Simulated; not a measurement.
**KNbO3 in the cubic perovskite structure (space group Pm-3m, No. 221)**

```xyz
5
Lattice="3.9962 0.0000 0.0000 0.0000 3.9962 0.0000 0.0000 0.0000 3.9962" Properties=species:S:1:pos:R:3 pbc="T T T"
K      0.0000     0.0000     0.0000
Nb     1.9981     1.9981     1.9981
O      0.0000     1.9981     1.9981
O      1.9981     1.9981     0.0000
O      1.9981     0.0000     1.9981
```

The values are results of r2SCAN/PAW, no SOC, not measurements. k-mesh 8×8×8 (Γ-centred); smearing 0.05 eV (Fermi–Dirac).

| Quantity | Value |
|---|---|
| Volume per atom | 12.76 Å³ |
| Density | 4.68 g/cm³ |
| Band gap | 1.95 eV, indirect, R → Γ |
| Lowest conduction-band minima above the VBM | Γ 1.95 eV |
| Total energy | -1563.580 eV/atom (σ→0; compares only within this code and set-up) |

Whether these cells are dynamically stable was not tested. Many cubic perovskites are stable only at high temperature; tilts and polar distortions were not tested. This is not the structure that KNbO3 has at room temperature and ambient pressure.
